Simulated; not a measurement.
## Pressure series in SnS

The parent structure is SnS in the GeS type structure (space group Pnma, No. 62; a = 10.912 Å, b = 3.953 Å, c = 4.112 Å).

Cell and atoms are relaxed at each pressure.

Levels (PAW): PBEsol-D3(BJ) (420 eV, no spin-orbit coupling); r2SCAN (500 eV, scalar-relativistic without spin-orbit coupling); HSE06 (420 eV, no spin-orbit coupling).

Band gaps by level, all at the geometries relaxed with PBEsol-D3(BJ):

```
case              PBEsol-D3(BJ)   r2SCAN    HSE06
----------------  -------------  -------  -------
base                    0.30 eV  0.39 eV  0.61 eV
pressure −1 GPa         0.46 eV      ___      ___
pressure 0.9 GPa        0.18 eV      ___  0.46 eV
pressure 4.5 GPa           zero     zero        –
```

### Question
What belongs in the blanks?

### Answer

- pressure −1 GPa, r2SCAN: 0.56 eV
- pressure −1 GPa, HSE06: 0.79 eV
- pressure 0.9 GPa, r2SCAN: 0.24 eV

Single points use the geometry relaxed with PBEsol-D3(BJ). HSE06 gaps are upper bounds (no full band path). A case with no gap was solved on a k-mesh chosen for an insulator, which is coarse for it. Load acts through the strain it causes; cell and atoms are relaxed under it. Stability against distortions was not tested. All final runs are without spin polarisation. The zero or small gap of SnS under pressure 0.9 GPa and SnS under pressure 4.5 GPa can change with the level of theory.
